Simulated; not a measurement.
Band offset of BaTiO3/PbTiO3 (001) on BaTiO3 by the potential line-up, from a (001) superlattice of 4 unit cells of BaTiO3 and 4 of PbTiO3 (both in the cubic perovskite type), in-plane lattice that of BaTiO3; the first cation plane of PbTiO3 is replaced by that of BaTiO3, so both interfaces are alike; the cell holds Ba5O24Ti8Pb3 (BaTiO3 and PbTiO3 held in this type, which need not be the stable form; untilted and non-polar, as the cell's symmetry holds it, where a distortion can lie lower). Offsets are the edge of PbTiO3 less that of BaTiO3.

Levels used, each named beside its values: PBE (plane waves to 420 eV, PAW); HSE06 (plane waves to 420 eV, PAW). Geometries and values that name no level are of the first. No spin–orbit coupling; the runs are not spin-polarised; with elements this heavy it can move edges by tenths of an eV. Its k-point mesh 6×6×1, Fermi–Dirac width 0.01 eV. HSE06 ran on meshes of its own (5×5×5); its edges and gaps are taken over the mesh and over extra points off it, mostly where PBE has its edges.

```csv
quantity (eV),BaTiO3,PbTiO3
valence edge over the bulk's mean potential (HSE06),3.544,4.218
conduction edge over the same (HSE06),6.709,6.895
```

In the superlattice the mean electrostatic potential energy in PbTiO3 lies -0.003 eV against that in BaTiO3 (PBE).

Q: Work out the offsets and the type of alignment.

A: Valence: 4.218 − (3.544) + (-0.003) = +0.67 eV. Conduction: 6.895 − (6.709) + (-0.003) = +0.18 eV. The junction is type II (staggered).
